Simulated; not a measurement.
A geometry from early in the relaxation of the (111) surface of fcc Cu, one row in 3 of the top plane missing (bottom of the slab: a bare face, its two planes held).

```yaml
crystal:
  lattice:
    - [2.56680, 0.00000, 0.00000]
    - [-3.85020, 6.66874, 0.00000]
    - [0.00000, 0.00000, 26.50000]
  atoms:
    - { symbol: Cu, position: [0.33333, 0.88889, 0.30228] }
    - { symbol: Cu, position: [0.33333, 0.22222, 0.30228] }
    - { symbol: Cu, position: [0.33333, 0.55556, 0.30228] }
    - { symbol: Cu, position: [0.66667, 0.77778, 0.38137] }
    - { symbol: Cu, position: [0.66667, 0.11111, 0.38137] }
    - { symbol: Cu, position: [0.66667, 0.44444, 0.38137] }
    - { symbol: Cu, position: [0.00000, 0.66667, 0.46046] }
    - { symbol: Cu, position: [0.00000, 0.00000, 0.46046] }
    - { symbol: Cu, position: [0.00000, 0.33333, 0.46046] }
    - { symbol: Cu, position: [0.33333, 0.55556, 0.53954] }
    - { symbol: Cu, position: [0.33333, 0.88889, 0.53954] }
    - { symbol: Cu, position: [0.33333, 0.22222, 0.53954] }
    - { symbol: Cu, position: [0.66667, 0.44444, 0.61863] }
    - { symbol: Cu, position: [0.66667, 0.77778, 0.61863] }
    - { symbol: Cu, position: [0.66667, 0.11111, 0.61863] }
    - { symbol: Cu, position: [0.00000, 0.66667, 0.69772] }
    - { symbol: Cu, position: [0.00000, 0.00000, 0.69772] }
```

Model: 17-atom slab, 10.5 Å thick at the start with caps and adatoms (thin: gaps and levels are the slab's own), 17x6x1 mesh, Fermi-Dirac 0.1 eV, dipole correction, one frame; no symmetry held; no spin, no spin-orbit, no U.

### Question
Which of the free atoms feel forces over three tenths of the largest in PBE, and what are they? Held atoms (counted from 1): 1, 2, 3, 4, 5, 6.

### Answer


```json
[
 {"atom": "Cu16", "Fx (eV/Å)": "0.00", "Fy": "0.28", "Fz": "-0.36"},
 {"atom": "Cu17", "Fx (eV/Å)": "0.00", "Fy": "-0.26", "Fz": "-0.37"},
 {"atom": "Cu15", "Fx (eV/Å)": "0.00", "Fy": "0.18", "Fz": "0.20"},
 {"atom": "Cu13", "Fx (eV/Å)": "0.00", "Fy": "-0.10", "Fz": "0.24"},
 {"atom": "Cu14", "Fx (eV/Å)": "0.00", "Fy": "-0.12", "Fz": "0.18"}
]
```
